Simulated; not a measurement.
Consider a (001) superlattice of 7 unit cells of BaTiO3 and 2 of SrVO3 (both in the cubic perovskite type), in-plane lattice that of SrVO3; the cell holds Ba7O27Ti7Sr2V2 (BaTiO3 held in this type, which need not be the stable form; untilted, as the cell's symmetry holds it, and relaxed from a non-polar start to a nearly non-polar state, though symmetry allows polar shifts along the normal; a tilted or ferroelectric state can lie lower, the latter with a longer period; ending in P4mm, so no longer cubic).

All values below come from PBE (plane waves to 420 eV, PAW). No spin–orbit coupling; the runs are not spin-polarised. Its k-point mesh 10×10×1, Fermi–Dirac width 0.05 eV.

Problem. Predict its period.

Solution. 
| Quantity | Value |
|---|---|
| period | 36.79 Å |
| in-plane lattice vector | 3.858 Å |
| strain of bulk BaTiO3 held on this lattice, in plane and along the normal | -4.01 %, then +3.31 % |
